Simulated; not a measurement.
**Short convergence ladders for Be2C (Fm-3m, 3 atoms in the cell)**

```
CELL_PARAMETERS angstrom
      0.00000     2.16349     2.16349
      2.16349     0.00000     2.16349
      2.16349     2.16349     0.00000
ATOMIC_POSITIONS crystal
  Be 0.25000 0.25000 0.25000
  Be 0.75000 0.75000 0.75000
  C  0.00000 0.00000 0.00000
```

Base method: LDA (PW92), default PAW files made with PBE (plane waves).

Base settings: basis.ecutwfc = 420 eV; kpoints.mp_grid.grid = 10 10 10; hamiltonian.xc = lda; hamiltonian.pseudopotentials = {kind: paw} (the program's default PAW files); scf.occupations.method = fermi_dirac; scf.occupations.width = 0.02 eV.

**Zone-centre phonons against the mesh**

In this ladder: scf.occupations.method = fixed; scf.occupations.width = default; phonons.method = dfpt; phonons.dielectric = true; phonons.rigid_motions = translations.

Frequencies are those of the unrelaxed cell, without the LO-TO term of polar crystals.

Only quantities that move along the ladder and can be compared are tabulated.

| kpoints.mp_grid.grid | highest zone-centre frequency (cm⁻¹) | lowest optical frequency (cm⁻¹) |
|---|---|---|
| 4 4 4 | 693.5 | 596.8 |
| 5 5 5 | 689.6 | 616.6 |
| 7 7 7 | 687.7 | 624.7 |
| 8 8 8 | 687.6 | 625.5 |
| 12 12 12 | 687.5 | 625.9 |
| 15 15 15 | 687.5 | 626.0 |
| 19 19 19 | 687.5 | 626.0 |
| 24 24 24 | 687.5 | 626.0 |

Coarsest kpoints.mp_grid.grid that holds the lowest optical frequency within 5 cm⁻¹ of the last step, with all finer ones: 7 7 7; the step before is off by 9.3 cm⁻¹.

Coarsest kpoints.mp_grid.grid that holds the highest zone-centre frequency within 5 cm⁻¹ of the last step, with all finer ones: 5 5 5; the step before is off by 6.1 cm⁻¹.

**The q mesh of the phonons**

In this ladder: kpoints.mp_grid.grid = 12 12 12; scf.occupations.method = fixed; scf.occupations.width = default; phonons.method = dfpt; phonons.dielectric = true; phonons.rigid_motions = translations.

Only quantities that move along the ladder and can be compared are tabulated.

Thermal sums run over frequencies interpolated from this q mesh.

```tsv
phonons.qmesh	zero-point energy (meV/atom)	vibrational free energy at 300 K (meV/atom)
1 1 1	103.54	95.07
2 2 2	112.80	106.63
3 3 3	112.86	106.60
```

Coarsest phonons.qmesh that holds the zero-point energy within 0.2 meV/atom of the last step, with all finer ones: 2 2 2; the step before is off by 9.3 meV/atom.

Coarsest phonons.qmesh that holds the vibrational free energy at 300 K within 0.5 meV/atom of the last step, with all finer ones: 2 2 2; the step before is off by 12 meV/atom.

On the base run: the starting cell has typed, rounded lattice constants, without a prior relaxation at this level. Its lattice was rescaled by up to half a per cent. In the base run, with a pressure of about -8 GPa the cell is away from its equilibrium volume at this level.

Keys are those of the program.
